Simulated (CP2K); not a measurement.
A self-consistent single point of KF (Fm-3m, 2 atoms in the cell) with CP2K.

Method: PBEsol, GPW, DZVP-MOLOPT-SR-GTH basis, GTH-PBE potentials (GTH_POTENTIALS) in CP2K 2026.2.

```
KF
1.0
    3.71149     0.00000     0.00000
    1.85574     3.21425     0.00000
    1.85574     1.07142     3.03042
K F
1 1
Cartesian
  0.00000   0.00000   0.00000
  3.71149   2.14283   1.51521
```

Reference input (self-consistent single point, DFT PBE, GPW, DZVP-MOLOPT-SR-GTH basis, GTH-PBE potentials (GTH_POTENTIALS)): CUTOFF = 550 Ry; REL_CUTOFF = 50 Ry; KPOINTS/SCHEME = MONKHORST-PACK 6 6 6; GAMMA_CENTERED = T; XC_FUNCTIONAL = PBE; K/BASIS_SET = DZVP-MOLOPT-SR-GTH-q9; K/POTENTIAL = GTH-PBE-q9; F/BASIS_SET = DZVP-MOLOPT-SR-GTH-q7; F/POTENTIAL = GTH-PBE-q7; METHOD = GPW; EPS_DEFAULT = 1e-10; NGRIDS = 5. This run's input differs from it in these lines:

```diff
@@ -40,3 +40,6 @@
     &XC
-      &XC_FUNCTIONAL PBE
+      &XC_FUNCTIONAL
+        &PBE
+          PARAMETRIZATION PBESOL
+        &END PBE
       &END XC_FUNCTIONAL
```

Log, with long lists cut:

```
 SCF WAVEFUNCTION OPTIMIZATION

  Step     Update method      Time    Convergence         Total energy    Change
     1 NoMix/Diag. 0.20E+00      -     0.91583956       -52.5139503020 -5.25E+01
     2 Broy./Diag. 0.20E+00      -     0.03866596       -50.9428615562  1.57E+00
     3 Broy./Diag. 0.20E+00      -     0.05972139       -51.9006362056 -9.58E-01
     4 Broy./Diag. 0.20E+00      -     0.02362069       -52.5095680998 -6.09E-01
     5 Broy./Diag. 0.20E+00      -     0.03249648       -52.1704901365  3.39E-01
     6 Broy./Diag. 0.20E+00      -     0.00522616       -52.4664624612 -2.96E-01
   [... 5 lines left out ...]
    12 Broy./Diag. 0.20E+00      -     0.00005319       -52.4740391531 -2.63E-04
    13 Broy./Diag. 0.20E+00      -     0.00000101       -52.4739470794  9.21E-05
    14 Broy./Diag. 0.20E+00      -     0.00000117       -52.4739579698 -1.09E-05
    15 Broy./Diag. 0.20E+00      -     0.00000005       -52.4739554282  2.54E-06
  *** SCF run converged in    15 steps ***

  Overlap energy of the core charge distribution:               0.00000000000000
  Self energy of the core charge distribution:               -121.43662805657317
  Core Hamiltonian energy:                                     31.61408589116380
  Hartree energy:                                              46.29508835017391
  Exchange-correlation energy:                                 -8.94650161292996

  Total energy:                                               -52.47395542816543

                     Mulliken Population Analysis

 #  Atom  Element  Kind  Atomic population                           Net charge
       1     K        1          8.314982                              0.685018
       2     F        2          7.685018                             -0.685018
   [... lines left out ...]

 STRESS| Analytical stress tensor [bar]
 STRESS|                        x                   y                   z
 STRESS|      x        1.60387261986E+04   6.12367374414E+01   4.33008858572E+01
 STRESS|      y        6.12367374414E+01   1.59683470858E+04   2.51641576270E+01
 STRESS|      z        4.33008858572E+01   2.51641576270E+01   1.59507544180E+04
 STRESS| 1/3 Trace                                             1.59859425675E+04
```

The run converged in 15 iterations. Against the reference run the pressure goes from 3.84 to 1.60 GPa and the gap on the mesh goes from 6.555 to 6.386 eV.

The starting cell comes from a database of computed structures (which also holds hypothetical and non-ambient phases and stackings), without a prior relaxation at this level. Its lattice was rescaled by a random factor within 2.5 % of one. Values carry the incompleteness of an atom-centred basis. The potentials were made for another functional than the one used.
